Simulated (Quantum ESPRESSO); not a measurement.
Density of states of LaF₃ (Pmmn, 8 atoms in the cell; not the tysonite phase found at ambient conditions).

```
LaF3
1.0
    4.19869     0.00000     0.00000
    0.00000     5.33249     0.00000
    0.00000     0.00000     4.66393
La F
2 6
Direct
  0.50000   0.00000   0.72446
  0.00000   0.50000   0.27554
  0.00000   0.25147   0.82833
  0.00000   0.74853   0.82833
  0.50000   0.24853   0.17167
  0.50000   0.75147   0.17167
  0.00000   0.00000   0.38787
  0.50000   0.50000   0.61213
```

Method: PBEsol, GBRV 1.5 ultrasoft (PBESOL) pseudopotentials (plane waves; Quantum ESPRESSO).

SCF settings: ecutwfc = 40 Ry; ecutrho = 200 Ry; occupations = fixed; potentials = {La: la_pbesol_v1.uspp.F.UPF, F: f_pbesol_v1.4.uspp.F.UPF}; K_POINTS = automatic 5 4 5 0 0 0; nbnd = 38; conv_thr = 1e-10 Ry; mixing_beta = 0.4. Keys of the DOS step: nscf.calculation = nscf; nscf.verbosity = high; nscf.occupations = tetrahedra_lin; nscf.nbnd = 42; nscf.startingwfc = random; nscf.diago_thr_init = 1e-06; nscf.diagonalization = cg; nscf.K_POINTS = automatic 10 8 10 0 0 0; projwfc.x.filpdos = pdos; projwfc.x.DeltaE = 0.05 eV; projwfc.x.ngauss = 0; projwfc.x.degauss = 0.01 Ry.

The starting cell comes from a database of computed structures (which also holds hypothetical and non-ambient phases and stackings), without a prior relaxation at this level.

Total DOS (both spins), as means of the tabulated values in each energy bin; the zero is the program's Fermi level or highest filled level, and the curve is cut to this window:

(E (eV), states/eV/cell): (-7.80, 0.00); (-7.40, 0.00); (-7.00, 0.00); (-6.60, 0.00); (-6.20, 0.00); (-5.80, 0.00); (-5.40, 0.01); (-5.00, 2.11); (-4.60, 9.71); (-4.20, 9.68); (-3.80, 9.53); (-3.40, 10.3); (-3.00, 10.6); (-2.60, 11.8); (-2.20, 15.6); (-1.80, 10.5); (-1.40, 0.34); (-1.00, 0.00); (-0.60, 0.00); (-0.20, 0.00); (0.20, 0.00); (0.60, 0.00); (1.00, 0.00); (1.40, 0.00); (1.80, 0.00); (2.20, 0.00); (2.60, 0.00); (3.00, 0.00); (3.40, 0.00); (3.80, 2.23)

The gap on the mesh of the DOS step (10 8 10) is 5.44 eV.
